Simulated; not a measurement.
AgCl, response to strain

Consider AgCl in the rock salt structure (space group Fm-3m, No. 225).

```
AgCl
1.0
    0.00000     2.72374     2.72374
    2.72374     0.00000     2.72374
    2.72374     2.72374     0.00000
Ag Cl
1 1
Direct
  0.00000   0.00000   0.00000
  0.50000   0.50000   0.50000
```

Cartesian axes are those of the cell as printed.

Strains are applied to the cell and any free atomic positions relax; under biaxial strain the out-of-plane vector relaxes too.

Method: Kohn–Sham DFT with the PBEsol functional, run with PAW and 420 eV plane waves, spin-orbit coupling left out.

Notes on the quantities. pressure: mean of the normal stresses, compression positive.

```tsv
case	pressure	ratio −ε⊥/ε∥	smallest direct gap
base	0.0 kbar	–	3.03 eV
biaxial strain −3.00 %, plane normal [001], relaxed out of plane	18.9 kbar	1.32	…
biaxial strain −2.00 %, plane normal [001], relaxed out of plane	11.3 kbar	…	3.11 eV
biaxial strain −1.50 %, plane normal [001], relaxed out of plane	8.0 kbar	1.26	3.10 eV
biaxial strain −1.00 %, plane normal [001], relaxed out of plane	5.0 kbar	1.24	3.07 eV
biaxial strain −0.50 %, plane normal [001], relaxed out of plane	2.4 kbar	–	3.05 eV
biaxial strain +0.50 %, plane normal [001], relaxed out of plane	-2.1 kbar	–	3.01 eV
biaxial strain +1.00 %, plane normal [001], relaxed out of plane	-4.1 kbar	1.16	2.99 eV
biaxial strain +1.50 %, plane normal [001], relaxed out of plane	…	…	2.98 eV
biaxial strain +2.00 %, plane normal [001], relaxed out of plane	-7.3 kbar	1.12	2.97 eV
```

Question: What belongs in the blanks?

Answer: 
- biaxial strain −3.00 %, plane normal [001], relaxed out of plane, smallest direct gap: 3.15 eV
- biaxial strain −2.00 %, plane normal [001], relaxed out of plane, ratio −ε⊥/ε∥: 1.28
- biaxial strain +1.50 %, plane normal [001], relaxed out of plane, pressure: -5.8 kbar
- biaxial strain +1.50 %, plane normal [001], relaxed out of plane, ratio −ε⊥/ε∥: 1.14

No phonon test of stability was made.
